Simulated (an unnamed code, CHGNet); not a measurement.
LiNbO₃ (R-3c, No. 167; start COD 2101178; high-temperature phase): properties by level of theory

```tsv
level (code)	equilibrium lattice constant a (Å)	c axis length (Å)
CHGNet 0.3.0 (CHGNet)	…	…
CHGNet-r²SCAN (CHGNet)	…	…
r²SCAN (unnamed code)	5.184	13.689
```

### Question
Complete the blanks.

### Answer

- CHGNet 0.3.0 (CHGNet), equilibrium lattice constant a (Å): 5.260
- CHGNet 0.3.0 (CHGNet), c axis length (Å): 13.981
- CHGNet-r²SCAN (CHGNet), equilibrium lattice constant a (Å): 5.193
- CHGNet-r²SCAN (CHGNet), c axis length (Å): 13.819

Caveats: the relaxation could not lower the start's symmetry, so the cell can be a saddle point above a distorted one (CHGNet 0.3.0, CHGNet-r²SCAN, r²SCAN). The unnamed code's density-functional and Hartree–Fock values are scalar-relativistic unless marked +SOC, with PAW data made under PBE.

The computed numbers hold no vibrational or temperature effects.

The unnamed code is a quantum-chemistry and plane-wave program.
